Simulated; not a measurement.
# CdSe under load (space group F-43m): band-edge transport data

Consider the following.

```yaml
crystal:
  lattice:
    - [0.00000, 2.92626, 2.92626]
    - [2.92626, 0.00000, 2.92626]
    - [2.92626, 2.92626, 0.00000]
  atoms:
    - { symbol: Cd, position: [0.00000, 0.00000, 0.00000] }
    - { symbol: Se, position: [0.75000, 0.75000, 0.75000] }
```

All values below come from r2SCAN with spin-orbit coupling, rigid bands (plane waves, PAW). Condition of this run: hydrostatic pressure 10 GPa (the target of the relaxation). How the cell was made: cell and atoms relaxed with r2SCAN, then loaded as said. The zinc-blende structure is kept here by construction: real CdSe turns to rock salt well below this pressure.

| Property | Value |
|---|---|
| band gap | 1.23 eV |
| electron conductivity mass (300 K, dilute) | 0.117 mₑ |
| hole conductivity mass (300 K, dilute) | 0.64 mₑ |
| effective density of states N_c (300 K) | 9.6e17 cm⁻³ |
| effective density of states N_v (300 K) | 2.5e19 cm⁻³ |
| density-of-states mass, electrons | 0.113 mₑ |
| density-of-states mass, holes | 0.99 mₑ |
| Seebeck coefficient, n-type 1e19 cm⁻³, 300 K | -73 μV/K |
| best n-type power factor at 300 K for τ = 10 fs (best axis; densities from 1e16 to 1e21 cm⁻³ tried, whether or not they can be reached) | 1.30 μW/(cm·K²) at 3e18 cm⁻³ |
| Seebeck coefficient, p-type 1e19 cm⁻³, 300 K | 294 μV/K |

Rigid bands; masses and Seebeck coefficients take one relaxation time τ for all states and one kind of carrier; polarons and phonon drag are left out.
